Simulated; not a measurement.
Output of an unnamed-code run (abridged):

```
WARN the atoms were moved onto the symmetric positions of the space group found under crystal.symmetry.tolerance 1.0e-5 (fractional …
WARN basis.ecutwfc = 420 eV, the default
WARN dft: RAYON_NUM_THREADS=1 ignored (pool sized by the plan → 1); use --threads N
Pseudopotentials: kind: paw
Pseudopotential: Ca, paw, valence charge 10
Pseudopotential: Si, paw, valence charge 4
Pseudopotential: Cu, paw, valence charge 19
Crystal: 3 atoms, lattice volume = 60.045 Å³
Basis set: ecut = 420 eV, 1177 PW (Γ), exchange–correlation on 60×60×60 points (8 copies of the dense FFT grid, shifted against one another)
Bands: 21, of which v1, the nominal top of the filled ones, is band 17 counted from 1 (16 counted from 0)
Symmetry: 12 space group operations
Space group: P-6m2 (ITA 187), of the structure as read, at distance tolerance 3.9e-5 Å
k-points: 40 of 448 (time reversal used)
PAW frozen core: Ca, regenerated for the run's functional, and the local potential with it
PAW frozen core: Si, regenerated for the run's functional, and the local potential with it
PAW frozen core: Cu, regenerated for the run's functional, and the local potential with it
Initial density: superposition of atomic densities (chi_scale 0.1, normalization cell, long waves kept (reshape's long-wave potential 0.00 eV rms))
Initial wavefunctions: pseudopotential atomic-orbital guess
Eigensolver: davidson
Functional: x = pbesol(κ = 0.804, μ = 0.12345679012345678), c = pbesol(β = 0.046)
SCF iter   1: F=—  HF=-9017.660364 eV  |F-HF|=—  |Δ(HF+E_count)|=         —  Δρ=7.43e-1  dr2=2.78e2  ethr=3.10e-3  ⟨swp⟩=7.1  Hψ=4734  notcnv=0
all-band conjugate gradients solve this SCF's bands
preconditioner: auto → Kerker (q_TF=auto, 2.469 Å⁻¹)
SCF iter   2: F=—  HF=-9007.852326 eV  |F-HF|=—  |Δ(HF+E_count)|=    9.81e0  Δρ=2.67e-1  dr2=3.49e1  ethr=3.10e-3  ⟨swp⟩=3.9  Hψ=2206  notcnv=0
SCF iter   3: F=—  HF=-9005.928532 eV  |F-HF|=—  |Δ(HF+E_count)|=    1.92e0  Δρ=1.18e-1  dr2=7.93e0  ethr=3.10e-3  ⟨swp⟩=2.8  Hψ=1878  notcnv=0  defer=11
SCF iter   4: F=—  HF=-9005.456318 eV  |F-HF|=—  |Δ(HF+E_count)|=   4.72e-1  Δρ=5.68e-2  dr2=2.09e0  ethr=3.10e-3  ⟨swp⟩=2.0  Hψ=1335  notcnv=0  defer=11
SCF iter   5: F=—  HF=-9005.277407 eV  |F-HF|=—  |Δ(HF+E_count)|=   1.79e-1  Δρ=2.94e-2  dr2=5.91e-1  ethr=3.10e-3  ⟨swp⟩=2.0  Hψ=1015  notcnv=0  defer=12
SCF iter   6: F=—  HF=-9005.190242 eV  |F-HF|=—  |Δ(HF+E_count)|=   8.72e-2  Δρ=1.02e-2  dr2=6.76e-2  ethr=1.79e-3  ⟨swp⟩=2.1  Hψ=1259  notcnv=0  defer=13
SCF iter   7: F=—  HF=-9005.180410 eV  |F-HF|=—  |Δ(HF+E_count)|=   9.83e-3  Δρ=4.36e-3  dr2=9.73e-3  ethr=2.05e-4  ⟨swp⟩=2.4  Hψ=1155  notcnv=0  defer=12
SCF iter   8: F=—  HF=-9005.179298 eV  |F-HF|=—  |Δ(HF+E_count)|=   1.11e-3  Δρ=1.94e-3  dr2=2.29e-3  ethr=2.95e-5  ⟨swp⟩=1.8  Hψ=911  notcnv=0  defer=12
SCF iter   9: F=—  HF=-9005.178974 eV  |F-HF|=—  |Δ(HF+E_count)|=   3.24e-4  Δρ=6.18e-4  dr2=2.42e-4  ethr=6.93e-6  ⟨swp⟩=1.8  Hψ=957  notcnv=0  defer=12
SCF iter  10: F=—  HF=-9005.178941 eV  |F-HF|=—  |Δ(HF+E_count)|=   3.35e-5  Δρ=5.19e-5  dr2=1.37e-6  ethr=7.33e-7  ⟨swp⟩=2.1  Hψ=1090  notcnv=0  defer=12
SCF iter  11: F=—  HF=-9005.178941 eV  |F-HF|=—  |Δ(HF+E_count)|=   2.57e-7  Δρ=1.60e-5  dr2=1.51e-7  ethr=4.14e-9  ⟨swp⟩=2.2  Hψ=1225  notcnv=0  defer=12
SCF iter  12: F=-9005.178941 eV  HF=-9005.178941 eV  |F-HF|=1.02e-9  |Δ(HF+E_count)|=   8.31e-9  Δρ=2.28e-6  dr2=3.47e-9  ethr=3.03e-10  ⟨swp⟩=6.9  Hψ=3943  notcnv=0
SCF 1 converged in 12 iterations: F = -9005.178941 eV  dr2 = 3.47e-9
SCF converged after 12 iterations
Free energy (F): -9005.178941 eV
Harris-Foulkes:  -9005.178941 eV  (|F-HF|=1.02e-9)
Internal energy: -9005.164582 eV  (E = F + TS)
E sigma→0 (E₀):  -9005.171761 eV
Entropy (-TS):   -0.014359 eV (-4.786 meV/atom)
Fermi energy:    8.726445 eV
--- Per-component energies (eV) ---
  E_band       = -626.124921
  E_kinetic    = 556.765861
  E_local      = -6904.124000  (includes V_loc(G=0)·N_el)
  E_nonlocal   = 1001.813944
  E_hartree    = 2912.772159
  E_xc         = -251.083532
  E_vxc        = -294.664787  (∫ρ·V_xc dr)
  E_paw        = -3118.496990  (= ΣΔE_a)
  E_vpaw       = -811.463237  (= ΣTr[D̂ρ^β])
  E_aug_tail   = 0.000946  (compensation charges beyond the density's cutoff)
  E_ewald      = -3203.169529
  E_core_change = 0.356558  (= ΣΔE_core)
  E_smearing   = -0.014359  (= −TS)
  E_closure    = -0.000000  (closes the sum)
  Σ components = -9005.178941   (vs F -9005.178941, Δ=0.00e0)
--- Forces (eV/Å), atoms counted from 1 ---
  atom   1  Ca     0.00000000    -0.00000000     0.00000000
   [... zero for the other atoms too ...]
  max |Σ_I F_I| component: 9.25e-18 eV/Å
--- Stress (GPa, compression-positive) ---
       -3.037940       0.000000       0.000000
        0.000000      -3.037940       0.000000
        0.000000       0.000000      -2.241647
  P = ⅓ Tr σ = -2.7725 GPa (-27.725 kbar)
  The stress holds the Pulay correction. Without it, at fixed plane waves, as pw.x and ABINIT print it: P = -2.7918 GPa
--- Band table (eV; the first three rows and the last of 40) ---
  k-point 0: bands = ["-103.9367", "-61.4804", "-61.4804", "-61.3895", "-31.6583", "-12.7594", "-12.7594", "-12.7319", "-0.3773", "4.9232", "4.9232", "5.3721", "5.6880", "5.6880", "8.7230", "9.3687", "9.3687", "10.1535", "11.5992", "13.0458", "13.0458"]
  k-point 1: bands = ["-103.9367", "-61.4804", "-61.4804", "-61.3895", "-31.6576", "-12.7583", "-12.7583", "-12.7462", "-0.2423", "4.9190", "4.9190", "5.3707", "5.6730", "5.6730", "7.6964", "9.5177", "9.5177", "10.9387", "11.9035", "12.2307", "12.2307"]
  k-point 2: bands = ["-103.9367", "-61.4804", "-61.4804", "-61.3895", "-31.6562", "-12.7782", "-12.7556", "-12.7556", "0.1022", "4.9113", "4.9113", "5.2802", "5.6372", "5.6372", "6.4621", "9.9394", "9.9394", "11.5882", "11.5882", "11.8631", "12.5692"]
  k-point 39: bands = ["-103.9367", "-61.4805", "-61.4805", "-61.3895", "-31.6494", "-12.8172", "-12.7962", "-12.7791", "1.7265", "4.5539", "5.1719", "5.4140", "5.5105", "5.8622", "5.9859", "6.7242", "7.7381", "8.9396", "12.8248", "13.5232", "13.8741"]
```

The structure:

```
CELL_PARAMETERS angstrom
      4.12183     0.00000     0.00000
     -2.06092     3.56961     0.00000
      0.00000     0.00000     4.08101
ATOMIC_POSITIONS crystal
  Ca 0.00000 0.00000 0.00000
  Si 0.33333 0.66667 0.50000
  Cu 0.66667 0.33333 0.50000
```

### Question
Reconstruct the input of this run.

### Answer
Other spellings and defaults could give the same log, and not every line can be read from it. The input that was run (DFT, PBEsol, plane waves, PAW files made with PBE):

Unnamed-code input:
```yaml
crystal:
  lattice:
    - [4.121830, 0.000000, 0.000000]
    - [-2.060915, 3.569609, 0.000000]
    - [0.000000, 0.000000, 4.081010]
  atoms:
    - { symbol: Ca, position_ang: [0.000000, 0.000000, 0.000000] }
    - { symbol: Si, position_ang: [-0.000002, 2.379741, 2.040505] }
    - { symbol: Cu, position_ang: [2.060917, 1.189868, 2.040505] }
kpoints:
  mp_grid: { grid: [8, 8, 7] }
hamiltonian:
  xc: pbesol
  pseudopotentials: { paw: { folder: ./paw }, kind: paw }
scf:
  occupations: { method: gaussian, width: 0.1 eV }
output:
  forces: true
  eigenvalues: true
  stress: true
```

The starting cell comes from a database of computed structures (which also holds hypothetical and non-ambient phases and stackings), without a prior relaxation at this level. Spin polarisation is off. The unnamed code's pressure includes its estimate of the finite-basis (Pulay) stress.

The unnamed code is a program for electronic structure.
